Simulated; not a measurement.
Consider Sb2Te3 in the Bi2Te3 type structure (space group R-3m, No. 166; a = 4.2761 Å, c = 29.8248 Å (hexagonal axes)). Axes: x lies along a and z along c of the hexagonal cell.

All numbers come from an electronic-structure code, PBE-D3(BJ), PAW, cutoff 420 eV, without spin-orbit coupling.

It is then changed as follows: the cell is stretched by 1.42 % along x with no lateral relaxation, atoms relaxed at fixed cell.

### Question
Predict the stress tensor and what it implies for the stiffness.

### Answer
Stress of the strained cell less that of the base (GPa, compression positive):
```
  -1.10    0.00    0.00
   0.00   -0.27    0.25
   0.00    0.25   -0.37
```

Then −Δσ_ii/ε with ε = 0.0142 gives secant stiffness values (nonlinear terms included at this strain): C11 ≈ 78 GPa, C12 ≈ 19 GPa and C13 ≈ 26 GPa.

Whether these cells are dynamically stable was not tested.
